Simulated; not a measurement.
Consider the following.

```xyz
8
Lattice="4.2053 0.0000 0.0000 0.0000 5.9471 0.0000 0.0000 0.0000 23.9207" Properties=species:S:1:pos:R:3 pbc="T T T"
Cs     0.0000     1.4868     7.5552
Cl     2.1026     4.4604     7.5707
Cs     0.0000     4.4604    10.4669
Cl     2.1026     7.4339    10.4448
Cs     0.0000     7.4339    13.4538
Cl     2.1026    10.4075    13.4759
Cs     0.0000    10.4075    16.3655
Cl     2.1026    13.3811    16.3500
```

No spin polarisation.

Method: PBE, PAW, 420 eV (scalar-relativistic without spin-orbit coupling). Settings: 8×6×1 k-points, 0.05 eV Fermi–Dirac smearing. The cell is a slab with vacuum along z.

Predict the band gap, valence-band top at Γ, gap character and layer's space group.

The band gap is 4.30 eV, the valence-band top at Γ (three highest levels, from the VBM) is 0.00, 0.00, -0.23 eV and the gap character is direct at Γ. The layer's space group (with vacuum) is Pmma (No. 51).

No phonon test of stability was made. The cell was made from CsCl in the CsCl type structure (space group Pm-3m, No. 221) by this change: a free-standing slab of 4 layers (8 atoms, 2 a layer) is cut normal to [110], with 15 Å of vacuum and the in-plane cell held at bulk.
